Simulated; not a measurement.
(ZnSe)4/(CdS)5 zinc blende (111) superlattice on CdS (CdS held in this type, which need not be the stable form), space group P3m1.

```
CELL_PARAMETERS angstrom
      4.19080     0.00000     0.00000
     -2.09540     3.62934     0.00000
      0.00000     0.00000    30.13444
ATOMIC_POSITIONS crystal
  Zn 0.00000 0.00000 0.99553
  Se 0.00000 0.00000 0.07789
  Zn 0.33333 0.66667 0.10305
  Se 0.33333 0.66667 0.18546
  Zn 0.66667 0.33333 0.21077
  Se 0.66667 0.33333 0.29317
  Zn 0.00000 0.00000 0.31828
  Se 0.00000 0.00000 0.40039
  Cd 0.33333 0.66667 0.43485
  S  0.33333 0.66667 0.51950
  Cd 0.66667 0.33333 0.54818
  S  0.66667 0.33333 0.63312
  Cd 0.00000 0.00000 0.66178
  S  0.00000 0.00000 0.74671
  Cd 0.33333 0.66667 0.77535
  S  0.33333 0.66667 0.86028
  Cd 0.66667 0.33333 0.88904
  S  0.66667 0.33333 0.97429
```

Calculation: PBE (plane waves to 420 eV, PAW). Scalar-relativistic, without spin–orbit coupling; PBE gaps are too small against experiment. Its k-point mesh 9×9×1, Fermi–Dirac width 0.01 eV.

List the levels next to the gap at Γ of this cell's own (folded) zone, from the top of the valence band (the table ends after a fixed count of bands, which can cut a degenerate set).


```json
[
 {"band": "v4", "E − E_v (eV)": "-0.307"},
 {"band": "v3", "E − E_v (eV)": "-0.201"},
 {"band": "v2", "E − E_v (eV)": "0.000"},
 {"band": "v1", "E − E_v (eV)": "0.000"},
 {"band": "c1", "E − E_v (eV)": "0.742"},
 {"band": "c2", "E − E_v (eV)": "1.475"},
 {"band": "c3", "E − E_v (eV)": "1.547"},
 {"band": "c4", "E − E_v (eV)": "2.030"}
]
```
